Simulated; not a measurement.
SiC under a change: uniaxial strain ε_zz = −2.00 %

The reference is SiC in the zinc blende structure (space group F-43m, No. 216; a = 4.357 Å). Axes: x, y, z lie along the cube axes.

It is then changed as follows: the cell is compressed by 2.00 % along z with no lateral relaxation, atoms relaxed at fixed cell.

The values are results of PBEsol (plane waves to 420 eV, PAW, no spin-orbit coupling), not measurements. Γ-centred 13×13×13 mesh, Fermi–Dirac width 0.05 eV.

```csv
quantity,base,changed,shift
volume per atom,10.34 Å³,10.13 Å³,-0.21 Å³
space group,F-43m (No. 216),I-4m2 (No. 119),–
shortest interatomic distance,1.887 Å,1.874 Å,-0.0125 Å
energy relative to the base (free energy F),0 meV/atom,+5.1 meV/atom,+5.1 meV/atom
"pressure (mean of the normal stresses, compression positive)",-0.01 GPa,4.62 GPa,+4.622 GPa
band gap,1.24 eV,1.01 eV,-0.23 eV
gap character,–,"indirect, Γ → M",–
electron mass,"0.62 mₑ along k, 0.22 mₑ across (at X)","0.64 mₑ along k, 0.23 mₑ across (at X)",–
"valence-band top at Γ (three highest levels, from the VBM)","0.00, 0.00, 0.00 eV","0.00, -0.13, -0.13 eV",–
"valley order (the lowest conduction-band minima on the path, energy above the VBM, named in the base's zone)",X along ⟨100⟩ 1.24 eV,X along [001] 1.01 eV; X along [100] 1.20 eV,–
"stress (xx, yy, zz, yz, xz, xy; compression positive)",–,"(2.99, 2.99, 7.87, 0.00, 0.00, 0.00) GPa",–
```

Effective masses come from finite differences of ±0.01 Å⁻¹. Along k means along the line from Γ to the band edge. No phonon test of stability was made. Labels are those of the standard path for the cell's own space group.

The program is a first-principles code.
